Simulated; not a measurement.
# Unnamed-code run on Sc (P-3m1, 2 atoms in the cell): self-consistent single point

Computed with PBE (plane waves, PAW; the unnamed code).

The input file:

Unnamed-code input:
```yaml
crystal:
  lattice:
    - [1.65996500, -2.87514400, 0.00000000]
    - [1.65996500, 2.87514400, 0.00000000]
    - [0.00000000, 0.00000000, 5.28581000]
  atoms:
    - { symbol: Sc, position_ang: [1.65996500, 0.95838325, 1.37145098] }
    - { symbol: Sc, position_ang: [1.65996500, -0.95838325, 3.96435750] }
basis:
  ecutwfc: 420.0 eV
kpoints:
  mp_grid:
    grid: [11, 11, 6]
hamiltonian:
  xc: pbe
  pseudopotentials:
    kind: paw
scf:
  occupations:
    method: fermi_dirac
    width: 0.1 eV
output:
  forces: true
  eigenvalues: true
  stress: true
```

The program printed (abridged):

```
WARN the atoms were moved onto the symmetric positions of the space group found under crystal.symmetry.tolerance 1.0e-5 (fractional …
WARN dft: RAYON_NUM_THREADS=1 ignored (pool sized by the plan → 1); use --threads N
Pseudopotentials: kind: paw
Pseudopotential: Sc, paw, valence charge 11
Crystal: 2 atoms, lattice volume = 50.455 Å³
Basis set: ecut = 420 eV, 989 PW (Γ), exchange–correlation on 48×48×72 points (8 copies of the dense FFT grid, shifted against one another)
Bands: 15, of which v1, the nominal top of the filled ones, is band 11 counted from 1 (10 counted from 0)
Symmetry: 12 space group operations
Space group: P-3m1 (ITA 164), of the structure as read, at distance tolerance 3.7e-5 Å
k-points: 84 of 726
Initial density: superposition of atomic densities (neutral atoms: chi_scale 0, normalization atom), corrected by the library's trained network
Initial wavefunctions: pseudopotential atomic-orbital guess
Eigensolver: davidson
Functional: x = pbe(κ = 0.804, μ = 0.2195149727645171), c = pbe(β = 0.06672455060314922)
SCF iter   1: F=—  HF=-4271.673808 eV  |F-HF|=—  |Δ(HF+E_count)|=         —  Δρ=1.75e-3  dr2=1.42e-3  ethr=1.77e-3  ⟨swp⟩=3.1  Hψ=5190  notcnv=0
all-band conjugate gradients solve this SCF's bands
preconditioner: auto → none
SCF iter   2: F=—  HF=-4271.673321 eV  |F-HF|=—  |Δ(HF+E_count)|=   4.87e-4  Δρ=1.09e-3  dr2=6.12e-4  ethr=6.44e-6  ⟨swp⟩=1.2  Hψ=2020  notcnv=0
SCF iter   3: F=—  HF=-4271.673397 eV  |F-HF|=—  |Δ(HF+E_count)|=   7.59e-5  Δρ=1.61e-4  dr2=3.03e-5  ethr=2.78e-6  ⟨swp⟩=2.0  Hψ=1514  notcnv=0
SCF iter   4: F=—  HF=-4271.673393 eV  |F-HF|=—  |Δ(HF+E_count)|=   3.58e-6  Δρ=1.18e-4  dr2=3.93e-5  ethr=1.38e-7  ⟨swp⟩=2.0  Hψ=1981  notcnv=0
SCF iter   5: F=—  HF=-4271.673385 eV  |F-HF|=—  |Δ(HF+E_count)|=   7.90e-6  Δρ=2.05e-5  dr2=3.68e-7  ethr=1.38e-7  ⟨swp⟩=2.1  Hψ=1607  notcnv=0
SCF iter   6: F=-4271.673385 eV  HF=-4271.673385 eV  |F-HF|=2.47e-9  |Δ(HF+E_count)|=   1.62e-8  Δρ=3.14e-6  dr2=2.16e-9  ethr=4.55e-10  ⟨swp⟩=4.9  Hψ=4918  notcnv=0
SCF 1 converged in 6 iterations: F = -4271.673385 eV  dr2 = 2.16e-9
SCF converged after 6 iterations
Free energy (F): -4271.673385 eV
Harris-Foulkes:  -4271.673385 eV  (|F-HF|=2.47e-9)
Internal energy: -4271.542404 eV  (E = F + TS)
E sigma→0 (E₀):  -4271.607895 eV
Entropy (-TS):   -0.130981 eV (-65.491 meV/atom)
Fermi energy:    8.997666 eV
--- Per-component energies (eV) ---
  E_band       = -344.056310
  E_kinetic    = 519.832872
  E_local      = -1706.564142  (includes V_loc(G=0)·N_el)
  E_nonlocal   = 166.245182
  E_hartree    = 582.700874
  E_xc         = -207.774273
  E_vxc        = -257.099498  (∫ρ·V_xc dr)
  E_paw        = -1910.827790  (= ΣΔE_a)
  E_vpaw       = -231.871951  (= ΣTr[D̂ρ^β])
  E_aug_tail   = 0.000022  (compensation charges beyond the density's cutoff)
  E_ewald      = -1715.155149
  E_smearing   = -0.130981  (= −TS)
  E_closure    = 0.000000  (closes the sum)
  Σ components = -4271.673385   (vs F -4271.673385, Δ=0.00e0)
--- Forces (eV/Å), atoms counted from 1 ---
  atom   1  Sc    -0.00000000    -0.00000000    -0.17074209
  atom   2  Sc     0.00000000     0.00000000     0.17074209
  max |Σ_I F_I| component: 0.00e0 eV/Å
--- Stress (GPa, compression-positive) ---
       -0.585874       0.000000       0.000000
        0.000000      -0.585874      -0.000000
        0.000000       0.000000      -1.738722
  P = ⅓ Tr σ = -0.9702 GPa (-9.702 kbar)
  The stress holds the Pulay correction. Without it, at fixed plane waves, as pw.x and ABINIT print it: P = -0.9930 GPa
--- Band table (eV; the first three rows and the last of 84) ---
  k-point 0: bands = ["-40.4781", "-40.4184", "-19.2778", "-18.9596", "-18.9596", "-18.9038", "-18.9038", "-18.8921", "3.9149", "7.3542", "9.3960", "10.5799", "10.5799", "10.7061", "10.9762"]
  k-point 1: bands = ["-40.4742", "-40.4224", "-19.2530", "-18.9559", "-18.9559", "-18.9184", "-18.9074", "-18.9074", "4.0926", "7.0594", "9.3897", "10.5144", "10.5144", "10.5918", "10.8854"]
  k-point 2: bands = ["-40.4637", "-40.4329", "-19.1852", "-18.9894", "-18.9462", "-18.9462", "-18.9173", "-18.9173", "4.6050", "6.2928", "9.5293", "10.2918", "10.4604", "10.4604", "10.6892"]
  k-point 83: bands = ["-40.4134", "-40.4124", "-19.2017", "-19.2010", "-19.1059", "-19.0899", "-18.9598", "-18.9580", "8.3779", "8.4324", "9.0628", "9.0770", "9.2282", "9.2796", "11.2226"]
```

The run converged in 6 iterations.

The starting cell has typed, rounded lattice constants, without a prior relaxation at this level. Its lattice was rescaled by up to half a per cent. One atom was moved a little off its site on purpose. The unnamed code's pressure includes its estimate of the finite-basis (Pulay) stress.
